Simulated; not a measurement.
Start from a 16-atom supercell of CdSe in the zinc blende structure (space group F-43m, No. 216) at its relaxed geometry.

```
CdSe
1.0
    0.00000     6.13327     6.13327
    6.13327     0.00000     6.13327
    6.13327     6.13327     0.00000
Se Cd
8 8
Direct
  0.37500   0.37500   0.37500
  0.37500   0.37500   0.87500
  0.37500   0.87500   0.37500
  0.37500   0.87500   0.87500
  0.87500   0.37500   0.37500
  0.87500   0.37500   0.87500
  0.87500   0.87500   0.37500
  0.87500   0.87500   0.87500
  0.00000   0.00000   0.00000
  0.00000   0.00000   0.50000
  0.00000   0.50000   0.00000
  0.00000   0.50000   0.50000
  0.50000   0.00000   0.00000
  0.50000   0.00000   0.50000
  0.50000   0.50000   0.00000
  0.50000   0.50000   0.50000
```

Calculations: DFT with r2SCAN, PAW potentials and a 500 eV plane-wave cutoff, spin-orbit coupling left out.

Base values:

| Item | Value |
|---|---|
| Pressure | 0.0 GPa |
| Mean distance from the defect site to its nearest host atoms | 2.66 Å |

It is then changed as follows: one Se atom is replaced by Ru, atoms relaxed at fixed cell, starting from a slightly rattled geometry.

Task: How does this affect the pressure?

Result: The pressure goes from zero to 0.6 GPa.

Task: Estimate the effect on the largest displacement of a host atom from its site in the perfect cell.

Result: The largest displacement of a host atom from its site in the perfect cell comes out as 0.06 Å.

Task: Estimate the effect on the mean distance from the defect site to its nearest host atoms.

Result: The mean distance from the defect site to its nearest host atoms goes up by 0.036 Å to 2.69 Å.

The magnetic state is the one reached from the starting moments; the real material's order can differ, and small cells can't hold many antiferromagnetic ones. In so small a cell the defect repeats every few ångströms: this is an ordered compound, not a dilute defect. The defect cell is spin-polarised and ends with 2.0 μB.
